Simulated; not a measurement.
## BeS: response to strain

Take BeS in the zinc blende structure (space group F-43m, No. 216; a = 4.876 Å) as the base. Axes: x, y, z lie along the cube axes.

Strains are applied to the cell and any free atomic positions relax; under biaxial strain the out-of-plane vector relaxes too; under stress the whole cell relaxes.

Level of theory: PBE, PAW, 420 eV (without spin-orbit coupling), earlier PAW set.

| case | gap character | band gap | smallest direct gap | volume per atom | electron mass |
|---|---|---|---|---|---|
| base | indirect, Γ → X | 3.15 eV | 5.61 eV | 14.49 Å³ | 0.84 mₑ along k, 0.29 mₑ across (at X) |
| biaxial strain −4.70 %, plane normal [001], relaxed out of plane | indirect, Γ → X | ? | ? | ? | ? |
| biaxial strain +0.68 %, plane normal [001], relaxed out of plane | indirect, Γ → M | 3.06 eV | 5.57 eV | 14.61 Å³ | 0.82 mₑ along k, 0.30 mₑ across (at X) |
| isotropic strain −0.90 % | indirect, Γ → X | 3.09 eV | 5.64 eV | 14.10 Å³ | 0.83 mₑ along k, 0.29 mₑ across (at X) |
| uniaxial strain ε_xx = −1.09 % | indirect, Γ → M | 3.03 eV | 5.61 eV | 14.33 Å³ | 0.80 mₑ along k, 0.29 mₑ across (at X) |
| uniaxial strain ε_yy = −5.85 % | indirect, Γ → M | 2.50 eV | 5.41 eV | 13.64 Å³ | 0.73 mₑ along k, 0.30 mₑ across (at X) |
| uniaxial strain ε_yy = −2.55 % | indirect, Γ → M | 2.87 eV | 5.54 eV | 14.12 Å³ | 0.73 mₑ along k, 0.29 mₑ across (at X) |
| uniaxial stress, 3 GPa compression along x | indirect, Γ → M | 2.85 eV | 5.53 eV | 14.33 Å³ | 0.79 mₑ along k, 0.30 mₑ across (at X) |
| tensor shear ε_xy = −2.97 % | indirect, Γ → X | 2.81 eV | 4.94 eV | 14.48 Å³ | – |
| uniaxial stress, 8 GPa compression along z | indirect, Γ → M | 2.34 eV | 5.34 eV | 14.08 Å³ | 0.68 mₑ along k, 0.32 mₑ across (at X) |

Complete the table.


- biaxial strain −4.70 %, plane normal [001], relaxed out of plane, band gap: 2.61 eV
- biaxial strain −4.70 %, plane normal [001], relaxed out of plane, smallest direct gap: 5.35 eV
- biaxial strain −4.70 %, plane normal [001], relaxed out of plane, volume per atom: 13.62 Å³
- biaxial strain −4.70 %, plane normal [001], relaxed out of plane, electron mass: 0.76 mₑ along k, 0.29 mₑ across (at X)

Masses are band curvatures over ±0.01 Å⁻¹ around the edge. Along k means along the line from Γ to the band edge. Beyond what the load breaks, stability against distortions was not tested. Labels are those of the standard path for the cell's own space group.
